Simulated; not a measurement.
The reference is AlP in the zinc blende structure (space group F-43m, No. 216; a = 5.5078 Å). Axes: x, y, z lie along the cube axes.

One thing is altered: the symmetric strain tensor [0.0004 -0.0083 -0.0059; -0.0083 -0.0080 -0.0040; -0.0059 -0.0040 -0.0025]; the atoms relax in the strained cell.

Levels (PAW): PBE (420 eV, no spin-orbit coupling); HSE06 (420 eV, no SOC).

The geometry is relaxed with PBE.

| Property | Result |
|---|---|
| PBE lowest conduction level above the VBM at special points | V 1.48 eV; T 1.50 eV; U 1.53 eV; Γ 3.04 eV |

What does HSE06 give at this geometry for the lowest conduction level above the VBM at special points?

The lowest conduction level above the VBM at special points becomes V 2.16 eV; T 2.18 eV; U 2.21 eV; Γ 3.97 eV (PBE: V 1.48 eV; T 1.50 eV; U 1.53 eV; Γ 3.04 eV).

Single points use the geometry relaxed with PBE. The hybrid gap comes from the SCF mesh plus the semilocal run's edge points and a few special points and is an upper bound. The levels and masses belong to the bands next to the band gap. No phonon test of stability was made. k-point labels follow each cell's own Brillouin zone.
